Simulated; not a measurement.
Given:

```
CELL_PARAMETERS angstrom
      0.00000     3.43087     3.43087
      3.43087     0.00000     3.43087
      3.43087     3.43087     0.00000
ATOMIC_POSITIONS crystal
  Mg 0.25000 0.25000 0.25000
  Mg 0.75000 0.75000 0.75000
  Sn 0.00000 0.00000 0.00000
```

Computed with PBEsol, rigid bands (plane waves, PAW, scalar-relativistic). Condition of this run: hydrostatic pressure -2 GPa (the target of the relaxation). How the cell was made: cell and atoms relaxed with PBEsol, then loaded as said.

### Question
Is this a good metal at this level?

### Answer
No, it is a poor metal at this level. No gap shows, but r2SCAN opens one on the same cell, so the missing gap may be the functional's error (that test had no spin-orbit coupling). N(E_F) = 0.29 states/eV a cell at 300 K and the Drude plasma energy along the best axis is 1.11 eV, against 9 to 13 eV for Cu, Ag and Al at such levels. Both figures for this cell are rough, since its small Fermi surface is not converged on the 12×12×12 k-mesh.

Spin-orbit coupling is left out; it can open or close a small gap.
